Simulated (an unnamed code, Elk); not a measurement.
An unnamed-code input for a self-consistent single point of La₃Ga (Pm-3m, 4 atoms in the cell) (DFT, PBEsol, plane waves, PAW files made with PBE):

Unnamed-code input:
```yaml
crystal:
  lattice:
    - [4.83206600, 0.00000000, 0.00000000]
    - [0.00000000, 4.83206600, 0.00000000]
    - [0.00000000, 0.00000000, 4.83206600]
  atoms:
    - { symbol: La, position: [0.00000000, 0.50000000, 0.50000000] }
    - { symbol: La, position: [0.50000000, 0.00000000, 0.50000000] }
    - { symbol: La, position: [0.50000000, 0.50000000, 0.00000000] }
    - { symbol: Ga, position: [0.00000000, 0.00000000, 0.00000000] }
basis:
  ecutwfc: 30.9 Ry
kpoints:
  mp_grid: { grid: [5, 5, 5] }
hamiltonian:
  xc: pbesol
  pseudopotentials: { paw: { folder: ./paw }, kind: paw }
scf:
  occupations: { method: gaussian, width: 0.02 Ry }
output:
  forces: true
  eigenvalues: true
  stress: true
```

**Question.** Give the Elk input for the same structure, mesh, smearing and functional.

**Answer.** This is the input that was run; spellings and numerical settings could be chosen otherwise.

```
tasks
  0

xctype
  22

stype
  0

swidth
  0.00999582

maxscl
  100

scale
  1.889726125

avec
    4.8320660000    0.0000000000    0.0000000000
    0.0000000000    4.8320660000    0.0000000000
    0.0000000000    0.0000000000    4.8320660000

atoms
  2
  'La.in'
  3
  0.0000000000  0.5000000000  0.5000000000    0.0 0.0 0.0
  0.5000000000  0.0000000000  0.5000000000    0.0 0.0 0.0
  0.5000000000  0.5000000000  0.0000000000    0.0 0.0 0.0
  'Ga.in'
  1
  0.0000000000  0.0000000000  0.0000000000    0.0 0.0 0.0

ngridk
  5 5 5
```

Basis settings and potentials, where a program has them, do not carry over. This input uses DFT, PBEsol, all-electron FP-LAPW, Elk's shipped species files, default APW+lo basis. The width in Ry is rounded to four decimals.

The starting cell comes from a database of computed structures (which also holds hypothetical and non-ambient phases and stackings), without a prior relaxation at this level. For this run, on top of that: lattice scaled by 0.98.
